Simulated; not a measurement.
Data:

End structure of one CO on a Cu slab with (111) faces (15 atoms a cell, 5 planes), at the in-plane lattice given, started with C 2.0 Å from Cu-Cu-Cu:

```
CELL_PARAMETERS angstrom
      4.42133     0.00000     0.00000
      2.21066     3.82898     0.00000
      0.00000     0.00000    28.50000
ATOMIC_POSITIONS crystal
  Cu 0.00000 0.33333 0.28070
  Cu 0.00000 0.00000 0.35383
  Cu 0.33305 0.99955 0.42714
  Cu 0.00235 0.33265 0.50103
  Cu 0.99817 0.00072 0.57568
  Cu 0.33333 0.66667 0.28070
  Cu 0.33333 0.33333 0.35383
  Cu 0.66634 0.33289 0.42789
  Cu 0.33025 0.66872 0.50105
  Cu 0.33403 0.33276 0.57565
  Cu 0.66667 0.00000 0.28070
  Cu 0.66667 0.66667 0.35383
  Cu 0.99969 0.66624 0.42714
  Cu 0.66632 0.99669 0.50106
  Cu 0.66610 0.66470 0.57567
  C  0.66621 0.33238 0.62524
  O  0.66586 0.33253 0.66644
```

Slab: 17 atoms; k 9x9x1, smearing 0.1 eV, dipole-corrected; 6 atoms held, the rest relaxed; no symmetry held; no spin, no spin-orbit, no U, no dispersion correction.

A negative energy means that adsorption releases energy.

Q: Read off the end structure above (PBE run with an electronic-structure code): how high does the binding atom C sit over the mean of the top Cu atoms?

A: 1.413 Å

Q: What change of the work function does PBE give?

A: 0.80 eV

Q: What work function of the top face does PBE give?

A: 5.62 eV

Q: By how much does PBE shift the top vacuum level relative to the bottom one, compared with the same slab when clean?

A: 0.78 eV
